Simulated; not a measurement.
Band offset of KNbO3/NaNbO3 (001) on KNbO3 by the potential line-up, from a (001) superlattice of 4 unit cells of KNbO3 and 4 of NaNbO3 (both in the cubic perovskite type), in-plane lattice that of KNbO3; the first cation plane of NaNbO3 is replaced by that of KNbO3, so both interfaces are alike; the cell holds K5O24Nb8Na3 (KNbO3 and NaNbO3 held in this type, which need not be the stable form; untilted and non-polar, as the cell's symmetry holds it, where a distortion can lie lower). Offsets are the edge of NaNbO3 less that of KNbO3.

Values marked by level come from PBE (plane waves to 420 eV, PAW); HSE06 (plane waves to 420 eV, PAW). Geometries and values that name no level are of the first. No spin–orbit coupling; the runs are not spin-polarised; PBE gaps are too small against experiment. Its k-point mesh 6×6×1, Fermi–Dirac width 0.01 eV. HSE06 ran on meshes of its own (5×5×5); its edges and gaps are taken over the mesh and over extra points off it, mostly where PBE has its edges.

| quantity (eV) | KNbO3 | NaNbO3 |
|---|---|---|
| valence edge over the bulk's mean potential (HSE06) | 2.908 | 2.461 |
| conduction edge over the same (HSE06) | 5.668 | 5.282 |

In the superlattice the mean electrostatic potential energy in NaNbO3 lies +0.537 eV against that in KNbO3 (PBE).

### Question
Work out the offsets and the type of alignment.

### Answer
Valence: 2.461 − (2.908) + (+0.537) = +0.09 eV. Conduction: 5.282 − (5.668) + (+0.537) = +0.15 eV. The junction is type II (staggered).
